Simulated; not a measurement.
SnTe with two functionals, biaxial strain +3.11 %, plane normal [001], relaxed out of plane

Base system: SnTe in the rock salt structure (space group Fm-3m, No. 225; a = 6.4093 Å). Axes: x, y, z lie along the cube axes.

(Cell as relaxed with PBE.)

Levels (PAW, earlier PAW set): PBE (420 eV, no spin-orbit coupling); r2SCAN (500 eV, scalar-relativistic without spin-orbit coupling).

Each level relaxes its own structure.

```tsv
base	PBE	r2SCAN
volume per atom	32.91 Å³	32.33 Å³
lattice parameter a	6.409 Å	6.371 Å
band gap	0.05 eV	0.13 eV
```

One thing is altered: biaxial strain +3.11 %, plane normal [001], relaxed out of plane (Cartesian); in-plane vectors clamped, the third vector and the atoms free.

```csv
quantity,PBE,r2SCAN
energy relative to the base (free energy F),+21 meV/atom,(withheld)
band gap,0.16 eV,(withheld)
shift of the gap caused by the change,+0.11 eV,(withheld)
```

Question: What does r2SCAN give?

Answer: 
- energy relative to the base (free energy F), r2SCAN: +22 meV/atom
- band gap, r2SCAN: 0.24 eV
- shift of the gap caused by the change, r2SCAN: +0.11 eV

PBE's energy relative to the base lies 1.6 meV/atom below r2SCAN's; PBE's band gap lies 0.08 eV below r2SCAN's; the two agree on the shift of the gap caused by the change. Neither level is exact; r2SCAN is the comparison here, not a measurement.

Spin-orbit coupling, missing from the scalar runs, can matter with Te. No phonon test of stability was made. The zero or small gap of SnTe can change with the level of theory.
